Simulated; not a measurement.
wurtzite GaN, (11-20) cell, strained to SiC (held in plane at the lattice of SiC): strain -3.92 and -3.23 % in plane, +2.63 % along the normal after relaxing.

```yaml
crystal:
  lattice:
    - [5.35535, 0.00000, 0.00000]
    - [0.00000, 5.07423, 0.00000]
    - [0.00000, 0.00000, 3.30270]
  atoms:
    - { symbol: Ga, position: [0.00176, 0.99727, 0.00000] }
    - { symbol: N, position: [0.00765, 0.37873, 0.00000] }
    - { symbol: Ga, position: [0.66490, 0.49727, 0.00000] }
    - { symbol: N, position: [0.65902, 0.87873, 0.00000] }
    - { symbol: Ga, position: [0.50176, 0.99727, 0.50000] }
    - { symbol: N, position: [0.50765, 0.37873, 0.50000] }
    - { symbol: Ga, position: [0.16490, 0.49727, 0.50000] }
    - { symbol: N, position: [0.15902, 0.87873, 0.50000] }
```

Levels used, each named beside its values: PBE (plane waves to 420 eV, PAW); r2SCAN (plane waves to 500 eV, PAW); PBE with spin-orbit coupling (plane waves to 420 eV, PAW); HSE06 (plane waves to 420 eV, PAW); HSE06 with spin-orbit coupling (plane waves to 420 eV, PAW). Geometries and values that name no level are of the first. Values not marked SOC have no spin–orbit coupling; PBE gaps are too small against experiment. Its k-point mesh 6×6×9, Fermi–Dirac width 0.01 eV. HSE06 ran on meshes of its own (4×4×6, 3×4×5); its edges and gaps are taken over the mesh and over extra points off it, mostly where PBE has its edges.

All levels ran on one geometry.

| level | mesh | gap (eV) | valence edge over the mean potential (eV) | conduction edge (eV) |
|---|---|---|---|---|
| PBE | 6×6×9 | 1.90 | 4.71 | 6.60 |
| r2SCAN | 6×6×9 | 2.32 | 4.43 | 6.75 |
| HSE06 | 4×4×6 | [?] | [?] | [?] |
| PBE+SOC | 6×6×9 | 1.90 | 4.71 | 6.60 |
| HSE06+SOC | 3×4×5 | [?] | [?] | [?] |

Q: Complete the blanks.

A: 
- HSE06, gap (eV): 3.17
- HSE06, valence edge over the mean potential (eV): 3.87
- HSE06, conduction edge (eV): 7.04
- HSE06+SOC, gap (eV): 3.17
- HSE06+SOC, valence edge over the mean potential (eV): 3.87
- HSE06+SOC, conduction edge (eV): 7.04
